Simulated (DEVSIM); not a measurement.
System: TaN/Ta2O5/p-InP capacitor, at 300 K.

| layer (left to right) | material | thickness (nm) | Na (cm⁻³) |
|---|---|---|---|
| 1 | Ta2O5 | 5.10 | - |
| 2 | InP | 12000 | 2.8e15 |

Metal gate on the left, work function 4.4 eV. Fixed charge at the semiconductor interface 6.1e10 cm⁻² (in units of +e); no interface traps.

Constants are typed, rounded textbook-type inputs, not results; the design itself was drawn at random and stands for no fabricated device. Values at 300 K.

```tsv
parameter	Ta2O5	InP
gap (eV)	4.4	1.344
affinity (eV)	3.3	4.38
permittivity	24	12.5
Nc (cm⁻³)	-	5.7e17
Nv (cm⁻³)	-	1.1e19
```

Simulated with DEVSIM: 1D Poisson equation in equilibrium, Boltzmann statistics, complete ionisation; no quantum confinement or tunnelling. Metal contacts follow the ideal Schottky-Mott rule: no Fermi-level pinning, no interface dipoles.

### Question
Tabulate band edges, carrier densities and field at -0.5 V on the gate.

### Answer
Energies count from the Fermi level of the right contact; mesh points crowd at the junctions.

```json
[
 {"x (μm)": "0.000", "Ec (eV)": "1.600", "Ev (eV)": "-2.800", "n (cm⁻³)": "< 1e2", "p (cm⁻³)": "< 1e2", "field (V/cm)": "6700"},
 {"x (μm)": "0.001316", "Ec (eV)": "1.601", "Ev (eV)": "-2.799", "n (cm⁻³)": "< 1e2", "p (cm⁻³)": "< 1e2", "field (V/cm)": "6700"},
 {"x (μm)": "0.003189", "Ec (eV)": "1.602", "Ev (eV)": "-2.798", "n (cm⁻³)": "< 1e2", "p (cm⁻³)": "< 1e2", "field (V/cm)": "6700"},
 {"x (μm)": "0.004728", "Ec (eV)": "1.603", "Ev (eV)": "-2.797", "n (cm⁻³)": "< 1e2", "p (cm⁻³)": "< 1e2", "field (V/cm)": "6700"},
 {"x (μm)": "0.006740", "Ec (eV)": "0.527", "Ev (eV)": "-0.817", "n (cm⁻³)": "8.0e8", "p (cm⁻³)": "210000", "field (V/cm)": "22000"},
 {"x (μm)": "0.01047", "Ec (eV)": "0.535", "Ev (eV)": "-0.809", "n (cm⁻³)": "5.9e8", "p (cm⁻³)": "280000", "field (V/cm)": "21000"},
 {"x (μm)": "0.01972", "Ec (eV)": "0.555", "Ev (eV)": "-0.789", "n (cm⁻³)": "2.7e8", "p (cm⁻³)": "610000", "field (V/cm)": "21000"},
 {"x (μm)": "0.05389", "Ec (eV)": "0.624", "Ev (eV)": "-0.720", "n (cm⁻³)": "1.8e7", "p (cm⁻³)": "9000000", "field (V/cm)": "20000"},
 {"x (μm)": "0.1245", "Ec (eV)": "0.754", "Ev (eV)": "-0.590", "n (cm⁻³)": "120000", "p (cm⁻³)": "1.3e9", "field (V/cm)": "17000"},
 {"x (μm)": "0.2950", "Ec (eV)": "0.982", "Ev (eV)": "-0.362", "n (cm⁻³)": "< 1e2", "p (cm⁻³)": "9.2e12", "field (V/cm)": "10000"},
 {"x (μm)": "0.7065", "Ec (eV)": "1.128", "Ev (eV)": "-0.216", "n (cm⁻³)": "< 1e2", "p (cm⁻³)": "2.6e15", "field (V/cm)": "260"},
 {"x (μm)": "2.228", "Ec (eV)": "1.130", "Ev (eV)": "-0.214", "n (cm⁻³)": "< 1e2", "p (cm⁻³)": "2.8e15", "field (V/cm)": "≈ 0"},
 {"x (μm)": "5.373", "Ec (eV)": "1.130", "Ev (eV)": "-0.214", "n (cm⁻³)": "< 1e2", "p (cm⁻³)": "2.8e15", "field (V/cm)": "≈ 0"},
 {"x (μm)": "9.061", "Ec (eV)": "1.130", "Ev (eV)": "-0.214", "n (cm⁻³)": "< 1e2", "p (cm⁻³)": "2.8e15", "field (V/cm)": "≈ 0"},
 {"x (μm)": "11.11", "Ec (eV)": "1.130", "Ev (eV)": "-0.214", "n (cm⁻³)": "< 1e2", "p (cm⁻³)": "2.8e15", "field (V/cm)": "≈ 0"},
 {"x (μm)": "11.62", "Ec (eV)": "1.130", "Ev (eV)": "-0.214", "n (cm⁻³)": "< 1e2", "p (cm⁻³)": "2.8e15", "field (V/cm)": "≈ 0"},
 {"x (μm)": "11.85", "Ec (eV)": "1.130", "Ev (eV)": "-0.214", "n (cm⁻³)": "< 1e2", "p (cm⁻³)": "2.8e15", "field (V/cm)": "≈ 0"},
 {"x (μm)": "11.94", "Ec (eV)": "1.130", "Ev (eV)": "-0.214", "n (cm⁻³)": "< 1e2", "p (cm⁻³)": "2.8e15", "field (V/cm)": "≈ 0"},
 {"x (μm)": "11.98", "Ec (eV)": "1.130", "Ev (eV)": "-0.214", "n (cm⁻³)": "< 1e2", "p (cm⁻³)": "2.8e15", "field (V/cm)": "≈ 0"},
 {"x (μm)": "12.00", "Ec (eV)": "1.130", "Ev (eV)": "-0.214", "n (cm⁻³)": "< 1e2", "p (cm⁻³)": "2.8e15", "field (V/cm)": "≈ 0"},
 {"x (μm)": "12.00", "Ec (eV)": "1.130", "Ev (eV)": "-0.214", "n (cm⁻³)": "< 1e2", "p (cm⁻³)": "2.8e15", "field (V/cm)": "≈ 0"},
 {"x (μm)": "12.01", "Ec (eV)": "1.130", "Ev (eV)": "-0.214", "n (cm⁻³)": "< 1e2", "p (cm⁻³)": "2.8e15", "field (V/cm)": "≈ 0"}
]
```
